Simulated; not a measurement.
## How the cohesive energy of CsGeI₃ (R3m, No. 160, 5 atoms in the cell; start COD 4123710) moves with the method

No measured value is used here.

```tsv
level (code)	value (eV/atom)	cell (Å³/atom)
LDA	3.06	38.49
PBE	2.53	45.90
PBEsol	(withheld)	40.72
r²SCAN	2.60	44.69
```

**Question.** Fill in the missing entries.

**Answer.** 
- PBEsol, value (eV/atom): 2.76

Density-functional levels without +SOC have no spin–orbit coupling, which shifts binding energies of heavy elements. LDA, PBE, PBEsol, r²SCAN: the relaxation could not lower the start's symmetry, so the cell can be a saddle point above a distorted one. Each level is taken at its own relaxed cell. Cutoffs differ between the levels. The program's density-functional and Hartree–Fock values are scalar-relativistic unless marked +SOC, with PAW data made under PBE.
